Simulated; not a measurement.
AlAs (I-4m2), PBEsol with spin-orbit coupling, rigid bands: Condition of this run: uniaxial stress zz = 2 GPa (compression positive) (the target of the relaxation). band gap 1.02 eV, N_c = 6.33e18 cm⁻³ and N_v = 6.43e18 cm⁻³ at 300 K, conductivity masses along z (a = (0.00, 2.87, 2.75) Å; b = (2.87, 0.00, 2.75) Å; c = (2.87, 2.87, 0.00) Å) of 0.868 mₑ (electrons) and 0.294 mₑ (holes). Take k_BT = 0.02585 eV.

Question: What built-in voltage has an abrupt junction with N_A = 1e16 and N_D = 1e18 cm⁻³, all dopants ionised?

Answer: V_bi = E_g/e − (k_BT/e) ln(N_c N_v/(N_A N_D)) = 1.02 − 0.02585 × 8.31 = 0.81 V. It follows the computed gap one for one.

Question: A film of it is 2 nm thick, with its normal along the direction named. Estimate the confinement energies in an infinite well.

Answer: ħ²π²/(2m t²) = 0.376 eV·nm²/(m/mₑ × t²) gives 108 meV for electrons and 320 meV for holes, so the gap would widen to about 1.45 eV. Finite barriers and nonparabolic bands lower this, and with several valleys or bands the heaviest mass along the normal sets the lowest level, not this average.

Question: Find the intrinsic carrier density and the intrinsic Fermi level.

Answer: n_i = √(N_c N_v) exp(−E_g/2k_BT) = 6.38e18 × exp(−19.73) = 1.7e10 cm⁻³. The level lies (k_BT/2) ln(N_v/N_c) = 0 meV from mid-gap (positive towards the conduction band). Each 0.1 eV added to the gap lowers n_i by a factor of 6.9.

Rigid, parabolic bands with the computed gap; masses take one relaxation time for all states.
